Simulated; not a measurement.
**What uniaxial stress, 2 GPa tension along z does to IrO2**

Start from IrO$_{2}$ in the rutile structure (space group P4_2/mnm, No. 136; a = 4.488 Å, c = 3.162 Å). Axes: x, y, z lie along a, b, c of the conventional cell.

The change: uniaxial stress, 2 GPa tension along z; all other stress components relax to zero.

Calculations: r2SCAN (plane waves to 500 eV, PAW, no spin-orbit coupling), earlier PAW set. Settings: 11×11×15 k-points, 0.05 eV Fermi–Dirac smearing.

The volume per atom hardly moves (10.61 Å³ against 10.63 Å³) and the space group stays P4_2/mnm (No. 136). The shortest interatomic distance stays 3.701 bohr and the energy is nearly the same. The band gap stays zero and the strain response (xx, yy, zz) comes out as (−0.13, −0.13, +0.38) % (rough).

Without a gap, meshes like the base's 11×11×15 leave anisotropic stresses uncertain by several tenths of a GPa, and small strain energies with them. Beyond what the load breaks, stability against distortions was not tested. No Hubbard U is applied, and correlation can decide whether such a compound is a metal. The final runs are not spin-polarised.

The program is an electronic-structure code.
